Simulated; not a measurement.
# SbSI (within 0.1 Å of Pnma, No. 62, 12 atoms in the cell; start mp-973217)

Computed with LDA (plane waves, PAW).

Settings: plane-wave cutoff 520 eV, 4×8×4 k mesh (along the axes of the cell as run), Fermi–Dirac smearing 0.01 eV, scalar-relativistic PAW data made under PBE.

Cell (relaxed at this level):

ISSb is taken in the monoclinic space group P2₁/m (No. 11), Pearson symbol mP12. Lattice parameters: a = 9.1980 Å, b = 4.0023 Å, c = 9.9291 Å, α = γ = 90.00°, β = 90.24°. Sb1 on 2e sees 1 S at 2.507 Å and 2 S at 2.659 Å and 2 I at 3.089 Å and 1 I at 3.323 Å. Sb2 on 2e has 1 S at 2.506 Å and 2 S at 2.658 Å and 2 I at 3.090 Å and 1 I at 3.326 Å. S1 on 2e sees 1 Sb at 2.507 Å and 2 Sb at 2.659 Å (trigonal pyramidal). S2 on 2e sees 1 Sb at 2.506 Å and 2 Sb at 2.658 Å (trigonal pyramidal). I1 on 2e is coordinated by 2 Sb at 3.089 Å and 1 Sb at 3.326 Å (trigonal pyramidal). I2 on 2e has 2 Sb at 3.090 Å and 1 Sb at 3.323 Å (trigonal pyramidal). (Neighbours: up to the widest gap in distance over summed covalent radii, below 1.35, at either atom.)

```yaml
band_gap: 1.21 eV
smallest_direct_gap_on_the_k_points_sampled: 1.41 eV
"Γ–Γ gap": 1.65 eV
```

Spin–orbit coupling is not included.

The computed numbers hold no vibrational or temperature effects.

The result took around 2.3 core-minutes (rough).

A start named mp-… is a Materials Project structure, which need not be a measured phase.
